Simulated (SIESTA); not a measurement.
Input and output of a self-consistent single point for Sr3SbN (P1, 5 atoms in the cell) (SIESTA).

Method of the run: GGA PBEsol, numerical atomic orbitals DZP, PseudoDojo PBEsol standard norm-conserving potentials (rewritten from UPF to PSML) (SIESTA).

The change in words: atoms moved at random. Reference geometry:
```xyz
5
Lattice="5.1950 0.0000 0.0000 0.0000 5.1950 0.0000 0.0000 0.0000 5.1950" Properties=species:S:1:pos:R:3 pbc="T T T"
Sr     0.0000     2.5975     2.5975
Sr     2.5975     0.0000     2.5975
Sr     2.5975     2.5975     0.0000
Sb     0.0000     0.0000     0.0000
N      2.5975     2.5975     2.5975
```

Reference input (self-consistent single point, DFT, GGA PBEsol, numerical atomic orbitals DZP, PseudoDojo PBEsol standard norm-conserving potentials (rewritten from UPF to PSML)): XC.functional = GGA; XC.authors = PBEsol; potentials = PseudoDojo PBEsol standard; PAO.BasisSize = DZP; PAO.EnergyShift = 0.01 Ry; MeshCutoff = 350 Ry; kgrid.MonkhorstPack = 5 5 5; OccupationFunction = FD; ElectronicTemperature = 20 meV; MaxSCFIterations = 150; SCF.Mixer.Method = Broyden; SCF.Mixer.Weight = 0.1. This run's input differs from it in these lines:

```diff
@@ -19,7 +19,7 @@
 %block AtomicCoordinatesAndAtomicSpecies
-     0.000000000    0.500000000    0.500000000  1
-     0.500000000    0.000000000    0.500000000  1
-     0.500000000    0.500000000    0.000000000  1
-     0.000000000    0.000000000    0.000000000  2
-     0.500000000    0.500000000    0.500000000  3
+     0.006356000    0.498360000    0.510017000  1
+     0.497442000    0.009930000    0.500134000  1
+     0.493452000    0.496286000   -0.000975000  1
+    -0.003164000   -0.000527000   -0.006733000  2
+     0.505914000    0.495952000    0.497557000  3
 %endblock AtomicCoordinatesAndAtomicSpecies
```

The program printed (abridged):

```
        iscf     Eharris(eV)        E_KS(eV)     FreeEng(eV)     dDmax    Ef(eV) dHmax(eV)
   scf:    1    -5492.002941    -5529.896348    -5529.896348  1.578525 -4.450446 20.614099
   scf:    2    -5539.824220    -5535.215134    -5535.215134  0.196812 -4.156811 14.073679
   scf:    3    -5537.508453    -5539.713074    -5539.713074  0.332084 -3.730949  4.410429
   scf:    4    -5540.443779    -5540.150843    -5540.150843  0.072657 -3.888672  1.832274
   scf:    5    -5538.577434    -5539.799976    -5539.799976  0.132201 -4.293537  4.501735
   [... 8 lines left out ...]
   scf:   14    -5540.343491    -5540.343491    -5540.343491  0.000022 -3.927368  0.000281
   scf:   15    -5540.343491    -5540.343491    -5540.343491  0.000013 -3.927315  0.000240
   scf:   16    -5540.343491    -5540.343491    -5540.343491  0.000012 -3.927275  0.000231
   scf:   17    -5540.343491    -5540.343491    -5540.343491  0.000009 -3.927245  0.000222
SCF Convergence by DM+H criterion
max |DM_out - DM_in|         :     0.0000087079
max |H_out - H_in|      (eV) :     0.0002224245
SCF cycle converged after 17 iterations

Using DM_out to compute the final energy and forces

siesta: E_KS(eV) =            -5540.3435

siesta: E_KS - E_eggbox =     -5540.3435

siesta: Atomic forces (eV/Ang):
     1   -0.394829    0.177127   -0.258290
     2    0.206124   -0.793550   -0.102032
     3    0.265432    0.206191    0.128645
     4    0.084398    0.019260    0.123838
     5   -0.166480    0.395617    0.115367
   Tot   -0.005356    0.004645    0.007528
   Max    0.793550
   Res    0.292858    sqrt( Sum f_i^2 / 3N )
   Max    0.793550    constrained

Stress tensor Voigt[x,y,z,yz,xz,xy] (kbar):      -24.76      -27.77      -25.27        0.07       -0.34        0.16
   [... lines left out ...]
siesta: FreeEng =     -5540.343491
siesta: Cell volume =        140.200361 Ang**3
siesta:          25.93381521         18.07628307  kBar
   [... lines left out ...]
   5  6.230   1.751  -0.064   1.988   1.990   1.989  -0.482  -0.483  -0.482
              0.002   0.002   0.009   0.002   0.009

mulliken: Qtot =       50.000

Mulliken Atomic Populations:
Atom #   charge [q] valence [e]  Species
     1     0.711129    9.288871  Sr
     2     0.706299    9.293701  Sr
     3     0.706796    9.293204  Sr
     4    -0.893973   15.893973  Sb
     5    -1.230252    6.230252  N
 Total    -0.000000
```

The run converged in 17 iterations. Against the reference run the free energy rises by 10.6 meV/atom, the pressure goes from 2.45 to 2.59 GPa, the largest force goes from 0.000 to 0.826 eV/Å and the gap on the mesh hardly changes (0.664 to 0.659 eV).

The starting cell comes from a database of computed structures (which also holds hypothetical and non-ambient phases and stackings), without a prior relaxation at this level. For this run, on top of that: atoms moved at random. Spin-orbit coupling is off. Values carry the incompleteness of an atom-centred basis. The basis of the alkali or alkaline-earth atoms may lack their empty d shell, which can raise the gap.
